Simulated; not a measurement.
Cell and atoms of liquid or glassy (it is in mid-quench) titania (Ti20O40): The frame is taken from the quench, at a set temperature of 1170 K (mean kinetic temperature of the ramp that ends there 1256 K), run with the CHGNet potential and a short-range wall. O atoms were pushed apart under 1.9 Å during the dynamics, to hinder bonds among them. The volume is set by the preparation, not predicted. It is a model cell: composition and starting density were chosen by hand, and all elements were melted together. The stretch lasted under a few ps.

```
TiO2
1.0
    9.23558     0.00000     0.00000
    0.00000     9.23558     0.00000
    0.00000     0.00000     9.23558
Ti O
20 40
Direct
  0.44090   0.45828   0.09202
  0.79383   0.80730   0.69010
  0.33710   0.13474   0.45050
  0.77007   0.14619   0.85852
  0.67819   0.41093   0.38210
  0.10818   0.56778   0.61862
  0.96606   0.06140   0.46094
  0.27361   0.10576   0.01513
  0.34331   0.67032   0.87750
  0.77391   0.81474   0.35558
  0.73150   0.47654   0.74243
  0.02064   0.83182   0.00367
  0.12589   0.41345   0.29610
  0.06417   0.20243   0.77161
  0.92534   0.20295   0.15963
  0.45661   0.82075   0.19829
  0.54748   0.12518   0.19281
  0.46081   0.98305   0.77673
  0.47895   0.68094   0.54498
  0.76605   0.58190   0.10117
  0.37826   0.01505   0.26249
  0.65448   0.82804   0.52656
  0.29790   0.61059   0.64962
  0.41663   0.71795   0.35882
  0.15267   0.69834   0.89276
  0.65834   0.67077   0.72405
  0.90546   0.39446   0.14898
  0.39492   0.12255   0.64599
  0.74354   0.61260   0.32887
  0.94572   0.23016   0.93099
  0.61950   0.40955   0.17889
  0.59899   0.66503   0.06877
  0.95667   0.67600   0.66312
  0.90682   0.22134   0.36174
  0.13030   0.22335   0.15930
  0.42518   0.48916   0.90254
  0.34078   0.76682   0.04746
  0.40277   0.80820   0.72132
  0.82780   0.50966   0.91198
  0.39309   0.26069   0.08943
  0.16763   0.06290   0.48112
  0.10299   0.36598   0.68838
  0.51701   0.49287   0.48220
  0.91740   0.90677   0.85054
  0.56613   0.18904   0.37996
  0.22189   0.07849   0.82556
  0.45455   0.00549   0.96942
  0.06918   0.53135   0.43673
  0.93588   0.96291   0.28062
  0.89648   0.15390   0.67575
  0.65269   0.91316   0.22699
  0.25946   0.48796   0.17520
  0.73035   0.15917   0.05421
  0.77890   0.40541   0.55750
  0.64417   0.29966   0.81988
  0.14621   0.96437   0.07022
  0.27465   0.30473   0.41832
  0.88259   0.74223   0.12222
  0.66349   0.97689   0.76492
  0.88576   0.89817   0.54794
```

The numbers are results of PBE, scalar-relativistic without spin-orbit coupling (plane waves to 420 eV, PAW), not measurements. Sampling: the zone centre alone; Fermi-Dirac width 0.1 eV; no spin polarisation.

Question: What static pressure (without the ions' kinetic part) does the frame have on this sampling and cutoff?

Answer: -1.18 GPa

Question: Give the DFT forces beside those of the CHGNet potential, and the mean absolute difference of the components.

Answer: 
| atom | Fx | Fy | Fz | Fx CHGNet | Fy CHGNet | Fz CHGNet |
|---|---|---|---|---|---|---|
| Ti1 | -0.01 | -0.83 | 0.42 | -0.03 | -0.52 | 0.20 |
| Ti2 | 1.17 | 1.67 | 2.22 | 1.20 | 1.61 | 2.27 |
| Ti3 | 2.81 | -0.02 | 1.09 | 2.88 | -0.14 | 0.72 |
| Ti4 | -1.32 | 0.47 | -1.74 | -1.10 | 0.41 | -1.30 |
| Ti5 | -0.68 | 0.74 | 2.70 | -1.07 | 0.63 | 2.31 |
| Ti6 | 0.12 | -1.90 | 2.23 | -0.06 | -1.44 | 2.62 |
| Ti7 | 0.95 | -0.35 | -0.60 | 0.99 | -0.50 | -0.16 |
| Ti8 | -1.25 | -0.66 | 0.64 | -1.20 | -0.46 | 0.86 |
| Ti9 | -1.67 | 0.80 | -2.19 | -1.34 | 0.87 | -1.84 |
| Ti10 | 1.03 | 1.28 | -0.28 | 0.80 | 1.10 | -0.23 |
| Ti11 | -0.33 | -1.30 | 1.31 | -0.25 | -1.18 | 1.31 |
| Ti12 | 0.12 | -0.70 | -2.30 | 0.30 | -0.63 | -2.14 |
| Ti13 | 1.87 | -2.92 | -1.87 | 1.60 | -3.00 | -1.88 |
| Ti14 | -1.15 | -0.24 | -0.35 | -0.69 | -0.45 | 0.03 |
| Ti15 | 0.70 | 0.57 | -1.12 | 0.53 | 0.24 | -1.08 |
| Ti16 | 0.40 | 0.06 | -0.73 | 0.36 | 0.32 | -0.51 |
| Ti17 | 1.12 | 1.08 | 0.71 | 0.81 | 0.69 | 0.44 |
| Ti18 | 0.48 | 2.63 | -2.33 | 0.49 | 2.07 | -1.85 |
| Ti19 | -0.02 | -1.27 | 0.53 | 0.17 | -1.01 | 0.76 |
| Ti20 | 1.34 | -1.53 | -0.77 | 1.41 | -1.90 | -0.43 |
| O21 | 1.20 | -0.41 | -1.13 | 1.09 | -0.66 | -1.04 |
| O22 | -1.81 | -1.08 | -2.09 | -1.66 | -0.89 | -2.27 |
| O23 | 0.49 | -0.72 | -1.00 | 0.57 | -0.47 | -0.79 |
| O24 | -0.13 | 0.85 | -0.23 | -0.21 | 0.87 | -0.34 |
| O25 | -1.31 | -0.16 | 0.19 | -1.68 | -0.20 | 0.09 |
| O26 | -1.65 | -3.07 | 0.13 | -1.62 | -3.01 | 0.12 |
| O27 | 0.52 | 1.19 | 1.85 | 0.64 | 1.38 | 2.01 |
| O28 | 1.41 | -0.71 | -1.12 | 1.39 | -0.43 | -0.84 |
| O29 | 0.46 | -0.14 | 0.05 | 0.57 | -0.17 | 0.01 |
| O30 | 1.22 | -0.73 | -0.50 | 1.20 | -0.86 | -0.55 |
| O31 | -0.11 | -0.08 | 0.40 | 0.05 | -0.13 | 0.35 |
| O32 | -1.78 | 0.32 | 0.51 | -2.01 | 0.54 | 0.32 |
| O33 | -1.18 | -0.41 | 0.66 | -0.71 | -0.66 | 0.59 |
| O34 | -0.44 | 1.08 | 0.51 | -0.55 | 1.10 | 0.56 |
| O35 | -0.61 | 0.02 | 0.21 | -0.74 | -0.01 | 0.21 |
| O36 | -0.40 | 0.39 | 0.00 | -0.32 | 0.15 | -0.12 |
| O37 | 1.41 | -0.24 | 2.06 | 1.62 | 0.06 | 1.89 |
| O38 | 0.97 | 0.30 | 0.57 | 0.55 | -0.06 | 0.29 |
| O39 | -0.75 | 0.78 | -0.53 | -0.73 | 0.83 | -0.74 |
| O40 | 1.77 | -0.88 | 0.38 | 1.90 | -1.12 | 0.21 |
| O41 | -3.71 | -1.75 | 0.58 | -3.90 | -1.77 | 0.42 |
| O42 | 0.30 | 1.94 | -0.01 | 0.46 | 2.12 | -0.23 |
| O43 | 1.22 | 0.35 | 0.05 | 1.27 | 0.22 | 0.03 |
| O44 | 0.19 | -0.62 | 1.39 | 0.11 | -0.32 | 1.32 |
| O45 | 0.34 | 0.42 | -2.19 | 0.53 | 0.61 | -2.00 |
| O46 | -0.41 | 1.09 | 1.31 | -0.54 | 0.75 | 0.79 |
| O47 | -0.31 | 0.97 | 2.57 | -0.08 | 0.83 | 2.37 |
| O48 | -0.31 | 0.52 | -1.74 | -0.27 | 0.27 | -1.97 |
| O49 | -0.93 | 0.00 | 1.61 | -0.76 | 0.06 | 1.57 |
| O50 | 0.89 | -0.66 | -0.57 | 0.66 | -0.70 | -0.89 |
| O51 | -1.80 | 0.24 | 0.21 | -1.70 | 0.35 | 0.26 |
| O52 | -0.34 | 0.88 | 0.69 | -0.43 | 1.08 | 0.77 |
| O53 | -0.97 | -1.42 | 2.61 | -1.18 | -1.40 | 2.35 |
| O54 | -0.19 | 0.64 | -0.39 | -0.12 | 0.67 | -0.04 |
| O55 | 1.52 | 0.15 | -0.94 | 1.31 | 0.13 | -1.02 |
| O56 | -0.65 | -0.47 | 0.19 | -0.38 | -0.28 | 0.07 |
| O57 | -1.56 | 2.75 | -1.48 | -1.65 | 2.88 | -1.41 |
| O58 | 0.63 | -0.33 | 0.01 | 0.62 | -0.21 | -0.06 |
| O59 | 0.09 | 0.49 | 0.61 | -0.12 | 0.54 | 0.64 |
| O60 | 1.05 | 0.91 | -2.96 | 1.02 | 1.17 | -3.04 |
(forces in eV/Å)
Mean absolute difference 0.168 eV/Å against an r.m.s. DFT component of 1.20 eV/Å.
